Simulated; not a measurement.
Starting geometry of a relaxation of a model of amorphous Ti$_{30}$O$_{57}$, as a machine-learned potential (CHGNet) left it. It is a model cell: composition and starting density were chosen by hand, and all elements were melted together. Formal charges leave 6 electrons over.

```
CELL_PARAMETERS angstrom
     10.05433     0.00000     0.00000
      0.00000    10.05433     0.00000
      0.00000     0.00000    10.05433
ATOMIC_POSITIONS crystal
  Ti 0.20276 0.50977 0.79674
  Ti 0.24778 0.96124 0.68733
  Ti 0.47712 0.73039 0.30632
  Ti 0.25694 0.70621 0.53247
  Ti 0.47746 0.48082 0.56053
  Ti 0.43421 0.24430 0.13134
  Ti 0.52845 0.98153 0.52509
  Ti 0.98362 0.10556 0.78136
  Ti 0.00974 0.44296 0.50244
  Ti 0.36043 0.00378 0.97675
  Ti 0.23440 0.50802 0.28438
  Ti 0.12994 0.29121 0.05268
  Ti 0.68673 0.39180 0.03487
  Ti 0.63635 0.25065 0.34930
  Ti 0.74110 0.58440 0.50481
  Ti 0.90502 0.85235 0.40858
  Ti 0.17265 0.91542 0.26072
  Ti 0.68293 0.67229 0.99978
  Ti 0.44893 0.26830 0.79421
  Ti 0.76264 0.25300 0.62271
  Ti 0.91992 0.46161 0.80531
  Ti 0.52974 0.75085 0.75745
  Ti 0.89017 0.10836 0.09817
  Ti 0.30852 0.21091 0.45786
  Ti 0.80361 0.87650 0.71336
  Ti 0.65843 0.95461 0.18246
  Ti 0.38226 0.71491 0.02227
  Ti 0.06930 0.77453 0.90013
  Ti 0.93136 0.64887 0.20520
  Ti 0.02718 0.16679 0.35833
  O  0.61829 0.66151 0.39171
  O  0.62065 0.29994 0.72524
  O  0.27572 0.16301 0.03938
  O  0.51759 0.61295 0.92892
  O  0.62160 0.90169 0.66488
  O  0.59152 0.35818 0.19886
  O  0.30867 0.80419 0.37766
  O  0.02117 0.01221 0.19895
  O  0.39808 0.82588 0.63385
  O  0.77219 0.98151 0.04028
  O  0.38920 0.31866 0.59930
  O  0.88802 0.56397 0.38915
  O  0.63496 0.13475 0.51110
  O  0.35537 0.62502 0.18645
  O  0.56526 0.77431 0.13350
  O  0.64274 0.40149 0.47587
  O  0.40048 0.09539 0.80840
  O  0.32585 0.58132 0.67033
  O  0.54460 0.91758 0.35537
  O  0.27969 0.36528 0.16754
  O  0.82026 0.06548 0.68803
  O  0.14584 0.57448 0.45369
  O  0.94792 0.02026 0.44502
  O  0.59238 0.60358 0.65025
  O  0.07850 0.53959 0.19620
  O  0.20737 0.92101 0.86406
  O  0.05007 0.78140 0.31858
  O  0.77287 0.56836 0.13157
  O  0.27892 0.87933 0.11288
  O  0.79860 0.26294 0.03141
  O  0.79653 0.83289 0.26663
  O  0.14365 0.83151 0.60317
  O  0.39194 0.55251 0.41774
  O  0.50098 0.06058 0.10288
  O  0.06311 0.41681 0.93537
  O  0.71857 0.77133 0.84573
  O  0.30690 0.37450 0.85024
  O  0.45583 0.85192 0.90610
  O  0.76532 0.50506 0.89549
  O  0.89697 0.27549 0.76366
  O  0.01158 0.26125 0.19185
  O  0.95858 0.90988 0.81611
  O  0.01588 0.63398 0.79600
  O  0.23456 0.65862 0.92503
  O  0.36283 0.05854 0.55341
  O  0.20272 0.07781 0.35648
  O  0.97964 0.74805 0.05088
  O  0.15487 0.32031 0.41851
  O  0.84574 0.47350 0.62565
  O  0.12905 0.10779 0.67500
  O  0.08891 0.42978 0.66982
  O  0.83406 0.76518 0.56488
  O  0.52419 0.30648 0.96929
  O  0.02436 0.14246 0.96076
  O  0.44375 0.21573 0.33318
  O  0.90677 0.27906 0.46779
  O  0.73820 0.12090 0.25619
```

The numbers are results of PBE, scalar-relativistic without spin-orbit coupling (plane waves to 420 eV, PAW), not measurements. Sampling: the zone centre alone; Fermi-Dirac width 0.02 eV; no spin polarisation. One k-point is coarse where levels lie close to the Fermi energy, as here: forces can move by some tenths of an eV/Å on a denser mesh. The cell may change its volume and shape.

Neighbours within Ti-Ti 3.12 Å, Ti-O 2.54 Å, O-O 1.58 Å count as bonded. Two cations that share two anions don't count as bonded, nor two that share one unless they lie closer than Ti-Ti 3.04 Å.

What does the relaxation do?

The energy falls by 9 meV/atom in 23 steps, and the largest force component goes from 0.69 to 0.013 eV/Å. Self-consistency was reached. The volume changes by +0.5 %, to 1021.9 Å³ (the energy change holds a step of up to some meV/atom where a fresh plane-wave basis is taken at the new cell). Stress components of up to 0.0 GPa stay. Mean coordination at one set of cut-offs (metal atoms count anions alone where O, N, F or Cl are present): Ti 5.57 to 5.43, O 2.93 to 2.86. A later run seeded with moments kept them and lay lower, so this end isn't the lowest state found.

Which 12 atoms move most, and how (Å, apart from the cell's own change and a common shift)?


```json
[
 {"atom": "O61", "dx": "-0.16", "dy": "0.32", "dz": "0.15"},
 {"atom": "Ti20", "dx": "0.03", "dy": "-0.30", "dz": "0.01"},
 {"atom": "Ti11", "dx": "0.17", "dy": "0.16", "dz": "-0.13"},
 {"atom": "O78", "dx": "-0.07", "dy": "-0.18", "dz": "0.17"},
 {"atom": "Ti23", "dx": "0.03", "dy": "0.10", "dz": "0.20"},
 {"atom": "O67", "dx": "0.14", "dy": "0.16", "dz": "-0.02"},
 {"atom": "O44", "dx": "0.15", "dy": "0.06", "dz": "-0.14"},
 {"atom": "O42", "dx": "-0.02", "dy": "-0.16", "dz": "-0.12"},
 {"atom": "O37", "dx": "-0.13", "dy": "-0.12", "dz": "-0.08"},
 {"atom": "Ti29", "dx": "0.08", "dy": "-0.17", "dz": "-0.01"},
 {"atom": "Ti27", "dx": "0.00", "dy": "0.12", "dz": "-0.15"},
 {"atom": "O77", "dx": "-0.17", "dy": "-0.07", "dz": "-0.03"}
]
```
